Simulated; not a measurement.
# Effect of biaxial strain +0.68 %, plane normal [001], relaxed out of plane on BeS

Take BeS in the zinc blende structure (space group F-43m, No. 216; a = 4.869 Å) as the base. Axes: x, y, z lie along the cube axes.

The change: biaxial strain +0.68 %, plane normal [001], relaxed out of plane (Cartesian); in-plane vectors clamped, the third vector and the atoms free.

The values are results of r2SCAN (plane waves to 500 eV, PAW, spin-orbit coupling left out), not measurements. Settings: 12×12×12 k-points, 0.05 eV Fermi–Dirac smearing.

The space group goes from F-43m (No. 216) to I-4m2 (No. 119) and the shortest interatomic distance goes up by 0.006 Å, from 2.108 Å to 2.114 Å. The energy increases by 0.7 meV/atom and the pressure (mean of the normal stresses, compression positive) goes from zero to -0.79 GPa. The band gap falls by 0.09 eV (3.59 eV → 3.50 eV) and the gap stays indirect, Γ → X before and Γ → M after (M is the cubic X point along z, relabelled). The smallest direct gap shrinks by 0.037 eV to 6.19 eV and the electron mass changes from 0.79 mₑ along k, 0.29 mₑ across (at X) to 0.78 mₑ along k, 0.29 mₑ across (at M). The hole mass amounts to 0.34 mₑ out of plane, 0.56 mₑ in plane (at Γ) and the valence-band top at Γ (three highest levels, from the VBM) goes from 0.00, 0.00, 0.00 eV to 0.00, -0.06, -0.06 eV. The out-of-plane strain is -0.53 %.

Masses are band curvatures over ±0.01 Å⁻¹ around the edge. Along k means along the line from Γ to the band edge. Stability against distortions was not tested. Labels are those of the standard path for the cell's own space group.

The program is a quantum-chemistry and plane-wave code.
